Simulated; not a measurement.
```xyz
25
Lattice="19.5000 0.0000 0.0000 0.0000 19.5000 0.0000 0.0000 0.0000 3.9103" Properties=species:S:1:pos:R:3 pbc="T T T"
Al     5.8116     5.8116     0.0000
Al     5.6677     7.7332     1.9552
Al     5.6680     9.7500     0.0000
Al     5.6677    11.7668     1.9552
Al     5.8116    13.6884     0.0000
Al     7.7332     5.6677     1.9552
Al     7.7490     7.7490     0.0000
Al     7.7190     9.7500     1.9552
Al     7.7490    11.7510     0.0000
Al     7.7332    13.8323     1.9552
Al     9.7500     5.6680     0.0000
Al     9.7500     7.7190     1.9552
Al     9.7500     9.7500     0.0000
Al     9.7500    11.7810     1.9552
Al     9.7500    13.8320     0.0000
Al    11.7668     5.6677     1.9552
Al    11.7510     7.7490     0.0000
Al    11.7810     9.7500     1.9552
Al    11.7510    11.7510     0.0000
Al    11.7668    13.8323     1.9552
Al    13.6884     5.8116     0.0000
Al    13.8323     7.7332     1.9552
Al    13.8320     9.7500     0.0000
Al    13.8323    11.7668     1.9552
Al    13.6884    13.6884     0.0000
```

Calculation: PBE (plane waves to 420 eV, PAW). Mesh 1×1×16. No spin polarisation. Isolated but for its images some 11 Å away. A model structure. Only distortions within the start's symmetry and period were free.

Problem. Say what this body is, and give its properties.

Solution. Bare Al wire along [100], 25 atoms a period. An idealised model, cut from the bulk lattice.
largest distance between nuclei across the axis: 11.14 Å
energy over the bulk Al: +387 meV/atom
PBE gap: none (under 0.01 eV)
work function (PBE): 4.10 eV
